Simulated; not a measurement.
Functionals compared on the (000-1) surface of wurtzite AlN, N-terminated, 2x2 with 1 H on 4 top atoms (bottom of the slab: 3 H on 4 bottom sites), in the program (plane waves, PAW). The structure was relaxed with PBE; the other rows are single points on it. Cutoff 420 eV (500 eV for r2SCAN).

Set-up: 44 atoms, 13.3 Å thick at the start with caps and adatoms (thin: gaps and levels are the slab's own); mesh 4x4x1; 0.025 eV smearing; dipole correction on; 8 atoms held, the rest relaxed; symmetry of the start imposed; no spin (no spin-polarised run to compare, though such a face may carry moments), no spin-orbit, no U. The slab shows no gap on its mesh. It is one candidate, not shown to be the stable structure of the face. These notes are the PBE run's.

```tsv
functional	work function of the top face (eV)	rough cost of the single point
PBE	5.59	–
r2SCAN	?	very roughly 6 core-minutes
```

### Question
Complete the blanks.

### Answer

- r2SCAN, work function of the top face (eV): 5.80

The program is a code for electronic structure.
